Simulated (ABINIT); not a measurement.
ABINIT 10.0.3, DFT, PBE, plane waves, JTH v2.0 PBE PAW: Na3N (from the phase in space group 221, mp-2639), 4 atoms. Basis and mesh were picked for this test and aren't claimed converged.

| Item | Result |
|---|---|
| cell | 4.75, 4.75, 4.75 Å; 90, 90, 90° |
| task | scf |
| ecut | 40 Ha |
| pawecutdg | 80 Ha |
| nband | 24 |
| k mesh (ngkpt) | 4×4×4 |
| shiftk | 0×0×0 |
| nstep | 100 |
| tolvrs | 1e-09 |
| occopt | 7 |
| tsmear | 0.002 Ha |
| prtwf | 0 |
| prtden | 0 |
| paral_kgb | 1 |
| ranks over k-points and spins (np_spkpt) | 2 |
| ranks over bands (npband) | 1 |
| ranks over FFT planes (npfft) | 1 |
| bands a rank in one block (bandpp) | 24 |
| wfoptalg | 114 |
| nline | 4 (default) |
| kptopt | 1 (default) |
| k-points after symmetry | 10 |
| bands | 24 |
| symmetry operations | 48 |

Settings of this run: diemac = 12, iscf = 12, dielng = 1.07748, iprcel = 0; 2 ranks.

```
iteration  deltaE (Ha)     residm      nres2
---------  -----------  ---------  ---------
1           -1.546E+02  9.353E-05  1.326E+02
2            3.987E-02  2.907E-04  2.522E+02
3           -2.148E-01  9.717E-06  3.153E+02
4            5.979E-02  1.313E-04  3.702E+02
5           -2.054E-01  1.967E-06  4.062E+02
6            1.730E-01  1.507E-04  4.026E+02
7           -1.858E-01  2.221E-06  4.043E+02
8            1.931E-01  1.427E-04  3.987E+02
9           -1.826E-01  2.098E-06  3.961E+02
10           1.861E-01  1.387E-04  3.958E+02
11          -1.841E-01  2.065E-06  3.953E+02
12           1.841E-01  1.374E-04  3.955E+02
13          -1.843E-01  2.067E-06  3.956E+02
14           1.841E-01  1.363E-04  3.956E+02
…                    …          …          …
51          -1.842E-01  2.069E-06  3.957E+02
52           1.842E-01  1.275E-04  3.957E+02
53          -1.842E-01  2.069E-06  3.957E+02
54           1.842E-01  1.274E-04  3.957E+02
55          -1.842E-01  2.069E-06  3.957E+02
56           1.842E-01  1.272E-04  3.957E+02
57          -1.842E-01  2.069E-06  3.957E+02
58           1.842E-01  1.270E-04  3.957E+02
…                    …          …          …
93          -1.842E-01  2.069E-06  3.957E+02
94           1.842E-01  1.252E-04  3.957E+02
95          -1.842E-01  2.069E-06  3.957E+02
96           1.842E-01  1.252E-04  3.957E+02
97          -1.842E-01  2.069E-06  3.957E+02
98           1.842E-01  1.251E-04  3.957E+02
99          -1.842E-01  2.069E-06  3.957E+02
100          1.842E-01  1.251E-04  3.957E+02
```

It was not converged within nstep = 100 iterations.

### Question
Which change of settings makes this cycle converge?

### Answer
Several could match; the one computed here: iscf = 7, npulayit = 7 (default) (21 SCF iterations), all else kept. With more settings changed, the fewest of all runs of this system: diemac = 2.5, iscf = 17 (default), diemix = 0.7 (default), npulayit = 7 (default) (12). Counts are of single runs.
